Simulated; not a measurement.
GeTe under load (space group R3m), r2SCAN with spin-orbit coupling, rigid bands run with an electronic-structure code. Condition of this run: biaxial stress xx = yy = -2 GPa (compression positive) (the target of the relaxation). Band gap 0.61 eV, N_c = 1.67e19 cm⁻³ and N_v = 2.47e19 cm⁻³ at 300 K, conductivity masses along z (a = (2.14, 1.24, 3.60) Å; b = (-2.14, 1.24, 3.60) Å; c = (0.00, -2.47, 3.60) Å) of 0.135 mₑ (electrons) and 0.263 mₑ (holes). Take k_BT = 0.02585 eV.

Task: What built-in voltage has an abrupt junction with N_A = 1e17 and N_D = 1e18 cm⁻³, all dopants ionised?

Result: V_bi = E_g/e − (k_BT/e) ln(N_c N_v/(N_A N_D)) = 0.61 − 0.02585 × 8.32 = 0.39 V, for the computed gap.

Task: A film of it is 8 nm thick, with its normal along the direction named. Estimate the confinement energies in an infinite well.

Result: ħ²π²/(2m t²) = 0.376 eV·nm²/(m/mₑ × t²) gives 43.5 meV for electrons and 22.3 meV for holes, so the gap would widen to about 0.68 eV. Finite barriers and nonparabolic bands lower this, and with several valleys or bands the heaviest mass along the normal sets the lowest level, not this average.

Task: Find the intrinsic carrier density and the intrinsic Fermi level.

Result: n_i = √(N_c N_v) exp(−E_g/2k_BT) = 2.03e19 × exp(−11.80) = 1.5e14 cm⁻³. The level lies (k_BT/2) ln(N_v/N_c) = 5 meV from mid-gap (positive towards the conduction band). Each 0.1 eV added to the gap lowers n_i by a factor of 6.9.

Rigid bands with the computed gap; masses take one relaxation time for all states.
